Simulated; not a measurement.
## Migration barriers: interstitial Cu in MoN (P-6m2), neutral cell

Defect: interstitial Cu in MoN (P-6m2), neutral cell. Method: PBE, PAW (plane waves to 420 eV).

Settings: 54 host sites, the relaxed PBE lattice, a 2×2×2 k-point mesh shifted by half a step along c, smearing 0.10 eV, spin-restricted, no image-charge correction. Static, classical nuclei. The host's phase is taken as given; its stability against other phases was not computed. Sites that were not tried may lie lower.

Barriers: single points on a 4×4×4 k-point mesh shifted by half a step along c at the bands' geometries (they differ from the bands' own by up to 0.18 eV, and are uncertain by about as much).

```
Route                                      Start site over the lowest site run (eV)  Hop (Å)  Forward barrier (eV)  Backward barrier (eV)                Neighbours at the start                                     Neighbours at the saddle  Saddle order  Forward, on the band's own sampling (eV)
-----------------------------------------  ----------------------------------------  -------  --------------------  ---------------------  -------------------------------------  -----------------------------------------------------------  ------------  ----------------------------------------
a concerted move, in which N travels most                                      0.00     1.70                  3.01                   1.93  Cu at 2.10; 3 Mo at 2.04; N at 1.32 Å  Cu at 1.79; Mo at 1.85, Mo at 1.92, Mo at 2.01; N at 2.17 Å   not checked                                      2.83
```

Paths come from nudged elastic bands with a climbing image.  

The whole set of runs took around 2.4 core-hours (rough).
